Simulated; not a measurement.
AlCl₃ (C2/m, No. 12) was calculated with r²SCAN (PAW).

Settings: plane-wave cutoff 560 eV, 8×8×6 k mesh (along the axes of the cell as run), Fermi–Dirac smearing 0.01 eV, scalar-relativistic PAW data made under PBE.

Properties against volume:

Shape and atoms are relaxed at each volume.

| V (Å³/atom) | P (GPa) | direct gap at Γ (eV) | smallest gap on the k mesh (eV) |
|---|---|---|---|
| 22.427 | 0.56 | 6.390 | 5.870 |
| 22.894 | 0.24 | 6.391 | 5.919 |
| 23.362 | 0.00 | 6.387 | 5.965 |
| 23.829 | -0.16 | 6.380 | 6.007 |
| 24.296 | -0.27 | 6.373 | 6.047 |

The fundamental gap (5.96 eV at the equilibrium volume, with added k points) lies elsewhere than Γ–Γ.

Note: the volume lies 6 % above that of the published cell; the bulk modulus comes from volumes at which shape and atoms were relaxed; the cell has widely spaced layers and the level no dispersion term, so their spacing and the moduli can rest on weak binding.
